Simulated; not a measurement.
The reference is GaP in the zinc blende structure (space group F-43m, No. 216; a = 5.451 Å). Axes: x, y, z lie along the cube axes.

Calculations: r2SCAN/PAW, no SOC.

A first run, uniaxial strain ε_zz = −0.49 %, gives secant values C11 ≈ 140 GPa and C12 ≈ 62 GPa from its stress. A second run applies uniaxial stress, 2 GPa tension along z.

Task: What does linear elasticity predict for Young's modulus in the second run, and what does the run give?

Result: Linear elasticity: (C11 − C12)(C11 + 2 C12)/(C11 + C12) = 100 GPa. The run gives 110 GPa; the two agree within the rounding of the elastic constants and moduli to two figures, so the difference is no sign of nonlinearity.

Beyond what the load breaks, stability against distortions was not tested.
